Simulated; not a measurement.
## What P = −2 GPa does to B

Consider B in a hypothetical cell with four atoms per primitive cell (space group Cmce, No. 64; a = 2.925 Å, b = 5.306 Å, c = 3.249 Å). This is not boron's ordinary form, which is built of B₁₂ icosahedra and is a semiconductor.

Modification: a negative pressure of −2 GPa.

Method: PBEsol, scalar-relativistic without spin-orbit coupling. k-mesh 13×13×10 (Γ-centred); smearing 0.05 eV (Fermi–Dirac).

- Shortest interatomic distance: 1.762 Å (base 1.758 Å)
- Enthalpy H = E + PV relative to the base's energy: -0.08 eV/atom
- Band gap: zero (base zero)

Relaxations keep the symmetry of their start, so a distortion to a lower symmetry or another phase is not found.
